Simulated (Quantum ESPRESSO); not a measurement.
# Input and output of a self-consistent single point for LaH3 (I4/mmm, 4 atoms in the cell) (Quantum ESPRESSO)

Method of the run: PBEsol, PseudoDojo standard norm-conserving (PBESOL) pseudopotentials (plane waves; Quantum ESPRESSO).

Input:

```fortran
&CONTROL
  calculation = 'scf',
  prefix = 'run',
  outdir = './tmp',
  pseudo_dir = './',
  tprnfor = .true.,
  tstress = .true.,
/
&SYSTEM
  ibrav = 7,
  A = 3.7909300000,
  C = 6.1716140000,
  nat = 4,
  ntyp = 2,
  ecutwfc = 110,
  occupations = 'smearing',
  smearing = 'fd',
  degauss = 0.0036749,
/
&ELECTRONS
  conv_thr = 1e-10,
  mixing_beta = 0.7,
/
ATOMIC_SPECIES
La   138.9055  La.upf
H      1.0080  H.upf
ATOMIC_POSITIONS {crystal}
La    0.0000000000    0.0000000000    0.0000000000
H    -0.5000000000    0.2500000000    0.7500000000
H    -0.5000000000    0.7500000000    0.2500000000
H     0.0000000000    0.5000000000    0.5000000000
K_POINTS {automatic}
6 6 6  0 0 0
```

Log, with long lists cut:

```
     G-vector sticks info
     --------------------
     sticks:   dense  smooth     PW     G-vecs:    dense   smooth      PW
     Sum        1707    1707    537                46635    46635    8041

     bravais-lattice index     =            7
     lattice parameter (alat)  =       7.1638  a.u.
     unit-cell volume          =     299.2657 (a.u.)^3
     number of atoms/cell      =            4
     number of atomic types    =            2
     number of electrons       =        14.00
     number of Kohn-Sham states=           11
     kinetic-energy cutoff     =     110.0000  Ry
     charge density cutoff     =     440.0000  Ry
     scf convergence threshold =      1.0E-10
     mixing beta               =       0.7000
     number of iterations used =            8  plain     mixing
     Exchange-correlation= PBESOL
                           (   1   4  10   8   0   0   0)

     crystal axes: (cart. coord. in units of alat)
               a(1) = (   0.500000  -0.500000   0.813997 )
               a(2) = (   0.500000   0.500000   0.813997 )
               a(3) = (  -0.500000  -0.500000   0.813997 )

     reciprocal axes: (cart. coord. in units 2 pi/alat)
               b(1) = (  1.000000 -1.000000  0.000000 )
               b(2) = (  0.000000  1.000000  0.614253 )
               b(3) = ( -1.000000  0.000000  0.614253 )

     ./La.upf
     Pseudo is Norm-conserving + core correction, Zval = 11.0
     Using radial grid of 1812 points,  8 beta functions with:

     ./H.upf
     Pseudo is Norm-conserving, Zval =  1.0
     Using radial grid of 1180 points,  3 beta functions with:

     atomic species   valence    mass     pseudopotential
     La               11.00   138.90550     La( 1.00)
     H                 1.00     1.00800     H ( 1.00)

     16 Sym. Ops., with inversion, found

   Cartesian axes

     site n.     atom                  positions (alat units)
         1        La     tau(   1) = (   0.0000000   0.0000000   0.0000000  )
         2        H      tau(   2) = (  -0.5000000   0.0000000   0.4069987  )
         3        H      tau(   3) = (   0.0000000   0.5000000   0.4069987  )
         4        H      tau(   4) = (   0.0000000   0.0000000   0.8139974  )

     number of k points=    30  Fermi-Dirac smearing, width (Ry)=  0.0037
                       cart. coord. in units 2pi/alat
        k(    1) = (   0.0000000   0.0000000   0.0000000), wk =   0.0092593
        k(    2) = (  -0.1666667   0.0000000   0.1023754), wk =   0.0740741
        k(    3) = (  -0.3333333   0.0000000   0.2047509), wk =   0.0740741
   [... 27 lines left out ...]

     Dense  grid:    46635 G-vectors     FFT dimensions: (  54,  54,  54)

     Initial potential from superposition of free atoms

     starting charge      13.9918, renormalised to      14.0000

     Self-consistent Calculation

     iteration #  1     ecut=   110.00 Ry     beta= 0.70
     Davidson diagonalization with overlap
     ethr =  1.00E-02,  avg # of iterations =  3.2

     total energy              =     -73.78605042 Ry
     estimated scf accuracy    <       0.16595212 Ry

     iteration #  2     ecut=   110.00 Ry     beta= 0.70
     Davidson diagonalization with overlap
     ethr =  1.19E-03,  avg # of iterations =  4.8

     total energy              =     -73.83418674 Ry
     estimated scf accuracy    <       0.02038222 Ry

     iteration #  3     ecut=   110.00 Ry     beta= 0.70
     Davidson diagonalization with overlap
     c_bands:  2 eigenvalues not converged
     c_bands:  1 eigenvalues not converged
     c_bands:  1 eigenvalues not converged
     c_bands:  1 eigenvalues not converged
     c_bands:  1 eigenvalues not converged
     ethr =  1.46E-04,  avg # of iterations = 12.6

     total energy              =     -73.85091264 Ry
     estimated scf accuracy    <       0.00048531 Ry

   [... 4 blocks of this kind left out ...]

     iteration #  8     ecut=   110.00 Ry     beta= 0.70
     Davidson diagonalization with overlap
     c_bands:  1 eigenvalues not converged
     c_bands:  2 eigenvalues not converged
     c_bands:  1 eigenvalues not converged
     c_bands:  1 eigenvalues not converged
     c_bands:  3 eigenvalues not converged
     c_bands:  1 eigenvalues not converged
     c_bands:  1 eigenvalues not converged
     c_bands:  3 eigenvalues not converged
     c_bands:  2 eigenvalues not converged
     c_bands:  2 eigenvalues not converged
     ethr =  7.45E-12,  avg # of iterations = 16.2

     total energy              =     -73.85208055 Ry
     estimated scf accuracy    <          1.1E-09 Ry

     iteration #  9     ecut=   110.00 Ry     beta= 0.70
     Davidson diagonalization with overlap
     c_bands:  1 eigenvalues not converged
     c_bands:  1 eigenvalues not converged
     c_bands:  1 eigenvalues not converged
     c_bands:  2 eigenvalues not converged
     c_bands:  1 eigenvalues not converged
     ethr =  7.45E-12,  avg # of iterations =  6.7

     End of self-consistent calculation

          k = 0.0000 0.0000 0.0000 (  5775 PWs)   bands (ev):

   -23.0722  -6.3658  -6.2907  -6.2907   2.4057   7.6310   9.6659  10.0474
    11.0661  11.0661  11.5155

          k =-0.1667 0.0000 0.1024 (  5807 PWs)   bands (ev):

   -23.0429  -6.6202  -6.3961  -6.2989   3.0358   6.8578   9.1411  10.3937
    11.2086  11.3517  11.5217

   [... 28 blocks of this kind left out ...]

     the Fermi energy is     9.7880 ev

!    total energy              =     -73.85208055 Ry
     estimated scf accuracy    <          5.3E-12 Ry
     smearing contrib. (-TS)   =      -0.00002350 Ry
     internal energy E=F+TS    =     -73.85205705 Ry

     The total energy is F=E-TS. E is the sum of the following terms:
     one-electron contribution =      -2.44249059 Ry
     hartree contribution      =       6.93019054 Ry
     xc contribution           =     -18.73630307 Ry
     ewald contribution        =     -59.60345392 Ry

     convergence has been achieved in   9 iterations

     Forces acting on atoms (cartesian axes, Ry/au):

     atom    1 type  1   force =     0.00000000    0.00000000    0.00000000
   [... zero for the other atoms too ...]

     Total force =     0.000000     Total SCF correction =     0.000000

          total   stress  (Ry/bohr**3)                   (kbar)     P=      -47.97
  -0.00030224  -0.00000000   0.00000000          -44.46       -0.00        0.00
   0.00000000  -0.00030224   0.00000000            0.00      -44.46        0.00
   0.00000000   0.00000000  -0.00037376            0.00        0.00      -54.98

   JOB DONE.
```

The run converged in 9 iterations.

The starting cell comes from a database of computed structures (which also holds hypothetical and non-ambient phases and stackings), without a prior relaxation at this level. Its lattice was rescaled by a random factor within 2.5 % of one. With a pressure of about -5 GPa the cell is away from its equilibrium volume at this level.

Cost on one core of a shared machine: roughly 40 s.
